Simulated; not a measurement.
**Ni on a Mo site (middle of the slab) in a 3x3 cell of the 1x1 (110) surface of bcc Mo**

All values below come from PBE (plane waves to 420 eV, PAW).

Slab: 36 atoms, 6.5 Å thick at the start (thin: gaps and levels are the slab's own); k 4x4x1, smearing 0.1 eV, dipole-corrected; 9 atoms held, the rest relaxed; start symmetry kept, larger cells not searched; spin-polarised, no spin-orbit, no U. The starting moment vanished.

The formation energy against bcc Mo, fcc Ni, ferromagnetic is 847 meV, the work function of the top face is 4.56 eV and the change of the work function comes out as -0.027 eV. The change of the step from the bottom to the top vacuum level, against the clean slab is -0.081 eV, the energy released by relaxation is 0.081 eV and the magnetic moment of the cell is 0.00 μB. The largest move of a host atom is 0.12 Å.
